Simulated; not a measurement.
For 1T (CdI2-type) GeI2 (model structure), PBE-D4 (plane waves, PAW) gives:

| Property | Result |
|---|---|
| equilibrium lattice constant a | 4.210 Å |
| c axis length | 6.833 Å |

Question: What does HSE06 (PAW) give for the same quantities?

Answer: 
- lattice constant a: 4.274 Å (goes up by 1.5 %)
- lattice parameter c: 7.506 Å (rises by 9.8 %)

Changes are worked out from the printed values. HSE06 was run without a dispersion correction, so it lacks most of the attraction between the layers of this van der Waals crystal. Its long c reflects that and is no reliable layer spacing.

Unless a cell is named, each level is at its own relaxed cell (PBE-D4 34.97, HSE06 39.59 Å³/atom).

The program's density-functional and Hartree–Fock values are scalar-relativistic unless marked +SOC, with PAW data made under PBE.

A model structure was made by putting elements into a prototype or built by hand; it is no filed structure, need not be a known phase, and can be a saddle point held by its symmetry.
